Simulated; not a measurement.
## BaF2: pressure 100 GPa

The reference is BaF2 in the fluorite structure (space group Fm-3m, No. 225; a = 6.137 Å).

Perturbation: a hydrostatic pressure of 100 GPa.

The values are results of PBEsol, spin-orbit coupling left out, not measurements. Settings: 9×9×9 k-points, 0.05 eV Fermi–Dirac smearing.

```tsv
quantity	base	changed	shift
density	5.04 g/cm³	8.30 g/cm³	+3.26 g/cm³
lattice parameter a	6.137 Å	5.197 Å	-0.940 Å
shortest interatomic distance	2.658 Å	2.250 Å	-0.4071 Å
enthalpy H = E + PV relative to the base's energy	–	+8.78 eV/atom	–
band gap	6.83 eV	6.56 eV	-0.27 eV
gap character	indirect, K–Γ (36 % along) → Γ	direct at X	–
width of the top valence band	0.26 eV	1.68 eV	+1.42 eV
hole mass (degenerate bands, along [100])	–	1.1 mₑ (at the X point on [010], so across the Γ–X line)	–
valley order (the lowest conduction-band minima on the path, energy above the VBM, named in the base's zone)	Γ 6.83 eV; X along ⟨100⟩ 7.29 eV	X along ⟨100⟩ 6.56 eV; Γ 7.84 eV	–
```

Final structure:

```
CELL_PARAMETERS angstrom
      0.00000     2.59858     2.59858
      2.59858     0.00000     2.59858
      2.59858     2.59858     0.00000
ATOMIC_POSITIONS crystal
  Ba 0.00000 0.00000 0.00000
  F  0.25000 0.25000 0.25000
  F  0.75000 0.75000 0.75000
```

Cost of the whole job for the changed cell (relaxation, final SCF and bands): about 11 core-seconds (a rough figure).

Load acts through the strain it causes; cell and atoms are relaxed under it. Effective masses come from finite differences of ±0.01 Å⁻¹. Whether these cells are dynamically stable was not tested. Competing high-pressure phases were not computed. Real BaF2 leaves the fluorite structure at far lower pressure, so the compressed cell is hypothetical.
